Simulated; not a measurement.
Data:

```yaml
crystal:
  lattice:
    - [2.81760, 1.62674, 2.30859]
    - [-2.81760, 1.62674, 2.30859]
    - [0.00000, -3.25349, 2.30859]
  atoms:
    - { symbol: Ba, position: [0.00044, 0.00044, 0.00044] }
    - { symbol: Ti, position: [0.51145, 0.51145, 0.51145] }
    - { symbol: O, position: [0.48849, 0.98222, 0.48849] }
    - { symbol: O, position: [0.48849, 0.48849, 0.98222] }
    - { symbol: O, position: [0.98222, 0.48849, 0.48849] }
```

These are PBEsol with spin-orbit coupling, rigid bands (plane waves, PAW) values and carry that method's errors. Condition of this run: spin-orbit coupling switched on. How the cell was made: cell and atoms relaxed with PBEsol.

Task: Predict the electron conductivity mass (n e² τ/σ) at 300 K, by direction if it differs.

Result: 1.44 (x), 1.44 (y), 1.14 (z) mₑ.

Task: Predict the hole conductivity mass (n e² τ/σ) at 300 K, by direction if it differs.

Result: 2.0 (x), 2.0 (y), 1.98 (z) mₑ.

Task: And the band gap?

Result: 2.31 eV at this level; semilocal functionals usually fall short of the measured gap.

Rigid bands, one relaxation time for all states, no polarons.

BaTiO3 (R3m) is not the form stable at room temperature and pressure; it is a metastable, high-pressure, high- or low-temperature or hypothetical form.
